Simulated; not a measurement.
Base system: Li$_{3}$Bi (space group Fm-3m, No. 225; a = 6.6526 Å; a cell from a computed database, its experimental status unchecked). Axes: x, y, z lie along the cube axes.

The values are results of PBEsol, PAW, 420 eV (no spin-orbit coupling), not measurements.

A first run, uniaxial strain ε_zz = −1.02 %, gives secant values C11 ≈ 43 GPa and C12 ≈ 24 GPa from its stress. A second run applies isotropic strain +1.89 %.

What does linear elasticity predict for the bulk modulus −ΔP/(ΔV/V₀) in the second run, and what does the run give?

Linear elasticity: (C11 + 2 C12)/3 = 30 GPa. The run gives 26 GPa; any difference comes from nonlinear terms at these strains and numerical noise.

Stability against distortions was not tested.
